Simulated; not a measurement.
Worked example: self-consistent single point of TiO2 (I4_1/amd, 6 atoms in the cell) in the unnamed code.

Method: HSE06, PAW files made with PBE (plane waves; the unnamed code).

```xyz
6
Lattice="-1.8472 1.8472 4.6955 1.8472 -1.8472 4.6955 1.8472 1.8472 -4.6955" Properties=species:S:1:pos:R:3 pbc="T T T"
Ti     0.0000     0.0000     0.0000
Ti     0.0000     1.8472     2.3477
O      0.0000     1.8472     4.2931
O      0.0000     0.0000     1.9453
O      0.0000     0.0000     7.4456
O      0.0000     1.8472     0.4024
```

Reference input (self-consistent single point, DFT, HSE06, plane waves, PAW files made with PBE): basis.ecutwfc = 420 eV; kpoints.mp_grid.grid = 5 5 5; hamiltonian.xc = hse06; hamiltonian.pseudopotentials = {kind: paw} (an earlier, softer set of the program's PAW files); scf.occupations.method = fermi_dirac; scf.occupations.width = 0.01 eV. This run's input differs from it in these lines:

Unnamed-code input:
```diff
@@ -14,3 +14,3 @@
 basis:
-  ecutwfc: 420.0
+  ecutwfc: 250.0
 kpoints:
```

Output, abridged:

```
   [... inner SCF lines left out ...]
SCF 1 stopped early in 6 iterations: F = -7270.886956 eV  dr2 = 4.05e-4
Functional: x = pbe(κ = 0.804, μ = 0.2195149727645171) + 0.25 (exact − pbe) at short range (hse, ω = 0.20786987370883472 Å⁻¹), c = pbe(β = 0.06672455060314922); HSE06 as pw.x's `hse` composes it (authors' and Libxc's form: `xc: wpbeh`)
Exchange kernel: α = 0.2500, screened, ω = 0.2079 Å⁻¹, Wigner–Seitz truncation, v(0) = 1044.5110 eV·Å³, q-mesh 5×5×5, nearest image of the exchange supercell L = 18.47 Å, pair-density grid 18×18×25, without the augmentation charges, whose exchange [...]
   [... lines left out ...]
hybrid outer 2: dexx = +1.193e-5 eV, tail = 1.32e-7 eV, Δε = 6.28e-3 eV (about 1.60e-4 eV left of the loop's levels), ΔF = 2.23e-2 eV/Å (tail 2.58e-3)
Exchange kernel: α = 0.2500, screened, ω = 0.2079 Å⁻¹, Wigner–Seitz truncation, v(0) = 1044.5110 eV·Å³, q-mesh 5×5×5, nearest image of the exchange supercell L = 18.47 Å, pair-density grid 18×18×25, without the augmentation charges, whose exchange [...]
SCF 4 converged in 2 iterations: F = -7270.085141 eV  dr2 = 2.03e-9
hybrid outer 3: dexx = +7.161e-9 eV, tail = 4.32e-9 eV, Δε = 2.91e-4 eV (about 5.16e-5 eV left of the loop's levels), ΔF = 2.22e-4 eV/Å (tail 4.67e-4)
hybrid SCF converged: 3 outer / 18 inner (+6 warm-up), last move |dexx| = 7.16e-9 eV, tail = 4.32e-9 eV
Stability not checked (fock_operator)
Free energy (F): -7270.085141 eV
Frozen-core exchange: fock
Internal energy: -7270.085141 eV  (E = F + TS)
E sigma→0 (E₀):  -7270.085141 eV
Fermi energy:    9.007302 eV
--- Forces (eV/Å), atoms counted from 1 ---
  atom   1  Ti     0.00000000     0.00000000     0.00000000
  atom   2  Ti     0.00000000     0.00000000     0.00000000
  atom   3  O      0.00000000     0.00000000     0.12642030
  atom   4  O      0.00000000     0.00000000     0.12642030
  atom   5  O     -0.00000000     0.00000000    -0.12642030
  atom   6  O      0.00000000    -0.00000000    -0.12642030
--- Stress (GPa, compression-positive) ---
       12.523484       0.000000       0.000000
        0.000000      12.523484      -0.000000
        0.000000       0.000000       8.997053
  P = ⅓ Tr σ = 11.3480 GPa (113.480 kbar)
  The stress holds the Pulay correction. Without it, at fixed plane waves, as pw.x and ABINIT print it: P = -59.8203 GPa
```

The run converged, with 24 iterations in all over 4 SCF loops. 

The starting cell comes from a database of computed structures (which also holds hypothetical and non-ambient phases and stackings), without a prior relaxation at this level. Its lattice was rescaled by a random factor within 2.5 % of one. The unnamed code's pressure includes its estimate of the finite-basis (Pulay) stress. Without the estimate this run gives -59.82 GPa. The cutoff of 250 eV is too low for converged forces and stress: with the reference input's 420 eV, the force on each O atom is 0.237 eV/Å and the pressure 14.40 GPa.

These are the values that this program gave at the low cutoff, and no reference.

Cost on one core of a shared machine: roughly 50 s.
